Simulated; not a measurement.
For HgO (model structure, started from the cinnabar type, P3₂21, No. 154, 6 atoms in the cell), PBEsol (PAW) gives:

lattice constant a: 3.614 Å
c axis length: 8.743 Å

### Question
What does PBE-D3(BJ) (plane waves, PAW) give for the same quantities?

### Answer

- lattice constant a: 3.661 Å (rises by 1.3 %)
- lattice parameter c: 8.844 Å (rises by 1.2 %)

Changes are worked out from the printed values.

Unless a cell is named, each level is at its own relaxed cell (PBEsol 16.49, PBE-D3(BJ) 17.11 Å³/atom).

Levels without +SOC leave out spin–orbit coupling, which shifts energies and cells of such heavy elements.

The program's density-functional and Hartree–Fock values are scalar-relativistic unless marked +SOC, with PAW data made under PBE.

A model structure was made by putting elements into a prototype or built by hand; it is no filed structure, need not be a known phase, and can be a saddle point held by its symmetry.
